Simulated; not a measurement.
Start of a relaxation of (C)7/(BN)11 zinc blende (110) superlattice on C:

```xyz
36
Lattice="2.5255 0.0000 0.0000 0.0000 3.5716 0.0000 0.0000 0.0000 23.1261" Properties=species:S:1:pos:R:3 pbc="T T T"
C      0.0000     0.0000     0.0000
C      1.2627     0.8929     0.0000
C      1.2627     1.7858     1.2627
C      0.0000     2.6787     1.2627
C      0.0000     0.0000     2.5255
C      1.2627     0.8929     2.5255
C      1.2627     1.7858     3.7882
C      0.0000     2.6787     3.7882
C      0.0000     0.0000     5.0509
C      1.2627     0.8929     5.0509
C      1.2627     1.7858     6.3137
C      0.0000     2.6787     6.3137
C      0.0000     0.0000     7.5764
C      1.2627     0.8929     7.5764
B      1.2627     1.7858     8.8572
N      0.0000     2.6787     8.8572
B      0.0000     0.0000    10.1560
N      1.2627     0.8929    10.1560
B      1.2627     1.7858    11.4548
N      0.0000     2.6787    11.4548
B      0.0000     0.0000    12.7536
N      1.2627     0.8929    12.7536
B      1.2627     1.7858    14.0524
N      0.0000     2.6787    14.0524
B      0.0000     0.0000    15.3512
N      1.2627     0.8929    15.3512
B      1.2627     1.7858    16.6501
N      0.0000     2.6787    16.6501
B      0.0000     0.0000    17.9489
N      1.2627     0.8929    17.9489
B      1.2627     1.7858    19.2477
N      0.0000     2.6787    19.2477
B      0.0000     0.0000    20.5465
N      1.2627     0.8929    20.5465
B      1.2627     1.7858    21.8453
N      0.0000     2.6787    21.8453
```

All values below come from PBE (plane waves to 420 eV, PAW). Scalar-relativistic, without spin–orbit coupling. Its k-point mesh 9×7×1, Fermi–Dirac width 0.01 eV.

Held fixed: cell quantities a, b, angles; free forces relaxed under 0.02 eV/Å.

What does it relax into, and how much energy is released?

The energy falls by 0.190 eV, and the end has space group Pmm2, which the start had and the run cannot lower.

```xyz
36
Lattice="2.5255 0.0000 0.0000 0.0000 3.5716 0.0000 0.0000 0.0000 23.0157" Properties=species:S:1:pos:R:3 pbc="T T T"
C      0.0000    -0.0396    -0.0110
C      1.2627     0.8393    -0.0104
C      1.2627     1.7223     1.2487
C      0.0000     2.6124     1.2380
C      0.0000    -0.0592     2.5050
C      1.2627     0.8335     2.5099
C      1.2627     1.7239     3.7701
C      0.0000     2.6167     3.7701
C      0.0000    -0.0592     5.0353
C      1.2627     0.8335     5.0304
C      1.2627     1.7223     6.2915
C      0.0000     2.6124     6.3023
C      0.0000    -0.0396     7.5513
C      1.2627     0.8393     7.5506
B      1.2627     1.7933     8.8439
N      0.0000     2.7113     8.8376
B      0.0000     0.0425    10.1312
N      1.2627     0.9348    10.1450
B      1.2627     1.8239    11.4225
N      0.0000     2.7186    11.4160
B      0.0000     0.0396    12.7050
N      1.2627     0.9342    12.7080
B      1.2627     1.8247    13.9925
N      0.0000     2.7195    13.9914
B      0.0000     0.0393    15.2780
N      1.2627     0.9340    15.2780
B      1.2627     1.8247    16.5634
N      0.0000     2.7195    16.5646
B      0.0000     0.0396    17.8510
N      1.2627     0.9342    17.8480
B      1.2627     1.8239    19.1334
N      0.0000     2.7186    19.1400
B      0.0000     0.0425    20.4247
N      1.2627     0.9348    20.4109
B      1.2627     1.7933    21.7121
N      0.0000     2.7113    21.7184
```
